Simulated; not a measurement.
## Unnamed-code run on BaSrSi4 (C222_1, 12 atoms in the cell): self-consistent single point

Method of the run: PBEsol, default PAW files made with PBE (plane waves; the unnamed code).

Input as run:

Unnamed-code input:
```yaml
# BaSrSi4
crystal:
  lattice:
    - [4.684370, -4.737780, 0.000000]
    - [4.684370, 4.737780, 0.000000]
    - [0.000000, 0.000000, 6.670720]
  atoms:
    - { symbol: Ba, position: [0.125490, 0.874510, 0.750000] }
    - { symbol: Ba, position: [0.874510, 0.125490, 0.250000] }
    - { symbol: Sr, position: [0.375550, 0.375550, 0.000000] }
    - { symbol: Sr, position: [0.624450, 0.624450, 0.500000] }
    - { symbol: Si, position: [0.422050, 0.176270, 0.453100] }
    - { symbol: Si, position: [0.577950, 0.823730, 0.953100] }
    - { symbol: Si, position: [0.176270, 0.422050, 0.546900] }
    - { symbol: Si, position: [0.823730, 0.577950, 0.046900] }
    - { symbol: Si, position: [0.082420, 0.662980, 0.290880] }
    - { symbol: Si, position: [0.917580, 0.337020, 0.790880] }
    - { symbol: Si, position: [0.662980, 0.082420, 0.709120] }
    - { symbol: Si, position: [0.337020, 0.917580, 0.209120] }
basis:
  ecutwfc: 420.0
kpoints:
  mp_grid: { grid: [4, 4, 4] }
hamiltonian:
  xc: pbesol
  pseudopotentials: { kind: paw }
scf:
  occupations: { method: cold, width: 0.1 }
output:
  forces: true
  eigenvalues: true
  stress: true
```

Log, with long lists cut:

```
WARN dft: RAYON_NUM_THREADS=1 ignored (pool sized by the plan → 1); use --threads N
Pseudopotentials: kind: paw
Pseudopotential: Ba, paw, valence charge 10
Pseudopotential: Sr, paw, valence charge 10
Pseudopotential: Si, paw, valence charge 4
Crystal: 12 atoms, lattice volume = 296.093 Å³
Basis set: ecut = 420 eV, 5751 PW (Γ), exchange–correlation on 90×90×90 points (8 copies of the dense FFT grid, shifted against one another)
Bands: 48, of which v1, the nominal top of the filled ones, is band 36 counted from 1 (35 counted from 0)
Symmetry: 4 space group operations
Space group: C2221 (ITA 20), of the structure as read, at distance tolerance 6.7e-5 Å
k-points: 21 of 64 (time reversal used)
PAW frozen core: Ba, regenerated for the run's functional, and the local potential with it
PAW frozen core: Sr, regenerated for the run's functional, and the local potential with it
PAW frozen core: Si, regenerated for the run's functional, and the local potential with it
Initial density: superposition of atomic densities (neutral atoms: chi_scale 0, normalization atom), corrected by the library's trained network
Initial wavefunctions: pseudopotential atomic-orbital guess
Eigensolver: davidson
Functional: x = pbesol(κ = 0.804, μ = 0.12345679012345678), c = pbesol(β = 0.046)
SCF iter   1: F=—  HF=-23686.602051 eV  |F-HF|=—  |Δ(HF+E_count)|=         —  Δρ=3.31e-3  dr2=6.71e-2  ethr=1.77e-3  ⟨swp⟩=13.0  Hψ=6448  notcnv=0
all-band conjugate gradients solve this SCF's bands
preconditioner: auto → Kerker (q_TF=auto, 2.155 Å⁻¹)
SCF iter   2: F=—  HF=-23686.593431 eV  |F-HF|=—  |Δ(HF+E_count)|=   8.62e-3  S|Δr|=    0.00e0  Δρ=1.99e-3  dr2=2.71e-2  ethr=9.31e-5  ⟨swp⟩=1.5  Hψ=1277  notcnv=0
SCF iter   3: F=—  HF=-23686.586458 eV  |F-HF|=—  |Δ(HF+E_count)|=   6.97e-3  S|Δr|=    0.00e0  Δρ=2.72e-4  dr2=3.46e-4  ethr=3.77e-5  ⟨swp⟩=2.1  Hψ=1192  notcnv=0
SCF iter   4: F=—  HF=-23686.586426 eV  |F-HF|=—  |Δ(HF+E_count)|=   3.21e-5  S|Δr|=    0.00e0  Δρ=8.96e-5  dr2=4.62e-5  ethr=4.81e-7  ⟨swp⟩=2.5  Hψ=1585  notcnv=0
SCF iter   5: F=—  HF=-23686.586470 eV  |F-HF|=—  |Δ(HF+E_count)|=   4.39e-5  S|Δr|=    0.00e0  Δρ=2.48e-5  dr2=2.13e-6  ethr=6.42e-8  ⟨swp⟩=2.1  Hψ=1188  notcnv=0
SCF iter   6: F=—  HF=-23686.586469 eV  |F-HF|=—  |Δ(HF+E_count)|=   8.52e-8  S|Δr|=    0.00e0  Δρ=5.14e-6  dr2=1.46e-7  ethr=2.96e-9  ⟨swp⟩=2.2  Hψ=1509  notcnv=0
SCF iter   7: F=-23686.586469 eV  HF=-23686.586469 eV  |F-HF|=7.72e-9  |Δ(HF+E_count)|=   1.98e-8  S|Δr|=    0.00e0  Δρ=1.08e-6  dr2=1.19e-8  ethr=1.39e-10  ⟨swp⟩=13.2  Hψ=5311  notcnv=0
SCF 1 converged in 7 iterations: F = -23686.586469 eV  dr2 = 1.19e-8
SCF converged after 7 iterations
Stability not checked (fill_not_monotonic)
Free energy (F): -23686.586469 eV
Harris-Foulkes:  -23686.586469 eV  (|F-HF|=7.72e-9)
Internal energy: -23686.586768 eV  (E = F + TS)
E sigma→0 (E₀):  -23686.586569 eV
Entropy (-TS):   0.000298 eV (0.025 meV/atom)
Fermi energy:    8.388484 eV
Step filling:    the computed levels leave a gap of 0.0782 eV = 0.8 smearing widths
--- Per-component energies (eV) ---
  E_band       = -200.796647
  E_kinetic    = 1145.817763
  E_local      = -1954.720635  (includes V_loc(G=0)·N_el)
  E_nonlocal   = 728.499407
  E_hartree    = 512.151312
  E_xc         = -1114.825946
  E_vxc        = -969.493401  (∫ρ·V_xc dr)
  E_paw        = -19559.695174  (= ΣΔE_a)
  E_vpaw       = -175.201338  (= ΣTr[D̂ρ^β])
  E_aug_tail   = 0.000045  (compensation charges beyond the density's cutoff)
  E_ewald      = -3444.637585
  E_core_change = 0.824046  (= ΣΔE_core)
  E_smearing   = 0.000298  (= −TS)
  E_closure    = 0.000000  (closes the sum)
  Σ components = -23686.586469   (vs F -23686.586469, Δ=0.00e0)
--- Forces (eV/Å), atoms counted from 1 ---
  atom   1  Ba     0.00000000     0.05877176     0.00000000
  atom   2  Ba    -0.00000000    -0.05877176    -0.00000000
  atom   3  Sr    -0.03052565    -0.00000000     0.00000000
  atom   4  Sr     0.03052565     0.00000000     0.00000000
  atom   5  Si    -0.02915865    -0.00178510     0.00324336
  atom   6  Si     0.02915865     0.00178510     0.00324336
  atom   7  Si    -0.02915865     0.00178510    -0.00324336
  atom   8  Si     0.02915865    -0.00178510    -0.00324336
  atom   9  Si     0.04537206     0.04156758     0.02079148
  atom  10  Si    -0.04537206    -0.04156758     0.02079148
  atom  11  Si     0.04537206    -0.04156758    -0.02079148
  atom  12  Si    -0.04537206     0.04156758    -0.02079148
  max |Σ_I F_I| component: 8.33e-17 eV/Å
--- Stress (GPa, compression-positive) ---
       -2.135266      -0.000000       0.000000
       -0.000000      -2.300582      -0.000000
        0.000000      -0.000000      -2.319452
  P = ⅓ Tr σ = -2.2518 GPa (-22.518 kbar)
  The stress holds the Pulay correction. Without it, at fixed plane waves, as pw.x and ABINIT print it: P = -2.2663 GPa
--- Band table (eV; the first three rows and the last of 21) ---
  k-point 0: bands = ["-27.2304", "-27.2205", "-19.4815", "-19.4370", "-9.3709", "-9.3287", "-9.3234", "-9.3123", "-9.2813", "-9.2410", "-5.0597", "-4.8959", "-4.8723", "-4.8322", "-4.7796", "-4.6389", "-2.4853", "-0.6415", "-0.5812", "-0.5758", [...]
  k-point 1: bands = ["-27.2290", "-27.2220", "-19.4749", "-19.4435", "-9.3723", "-9.3382", "-9.3268", "-9.3141", "-9.2679", "-9.2412", "-5.0821", "-4.9470", "-4.8660", "-4.8351", "-4.7294", "-4.6645", "-2.2575", "-1.1877", "-0.4876", "0.0470", [...]
  k-point 2: bands = ["-27.2255", "-27.2255", "-19.4592", "-19.4592", "-9.3623", "-9.3623", "-9.3205", "-9.3205", "-9.2490", "-9.2490", "-5.0513", "-5.0513", "-4.8484", "-4.8484", "-4.6825", "-4.6825", "-1.7495", "-1.7495", "-0.1578", "-0.1578", [...]
  k-point 20: bands = ["-27.2255", "-27.2255", "-19.4590", "-19.4590", "-9.3682", "-9.3682", "-9.3230", "-9.3230", "-9.2480", "-9.2480", "-5.0960", "-5.0960", "-4.8900", "-4.8900", "-4.6530", "-4.6530", "-1.1349", "-1.1349", "-0.9431", "-0.9431", [...]
```

The run converged in 7 iterations. The 0.0782 eV on the "Step filling" line is only a spacing between levels on this k-mesh, not a band gap: the top of band 36 lies above the bottom of the next band, so with PBEsol the bands of this cell overlap slightly.

The starting cell comes from a database of computed structures (which also holds hypothetical and non-ambient phases and stackings), without a prior relaxation at this level. The unnamed code's pressure includes its estimate of the finite-basis (Pulay) stress.
